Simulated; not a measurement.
## ZnS: response to strain

Consider ZnS in the zinc blende structure (space group F-43m, No. 216; a = 5.443 Å). Axes: x, y, z lie along the cube axes.

Strains are applied to the cell and any free atomic positions relax.

Computed with an electronic-structure code, PBE, PAW, cutoff 420 eV, no SOC, earlier PAW set.

Candidates:
(a) uniaxial strain ε_xx = −5.50 %
(b) isotropic strain +0.73 %
(c) tensor shear ε_xy = +0.99 %

Notes on the quantities. energy relative to the base: free energy F.

Task: Order them by energy relative to the base, highest first.

Result: (a) uniaxial strain ε_xx = −5.50 % (+19 meV/atom), (b) isotropic strain +0.73 % (+2.0 meV/atom), (c) tensor shear ε_xy = +0.99 % (+1.1 meV/atom)

Whether these cells are dynamically stable was not tested.
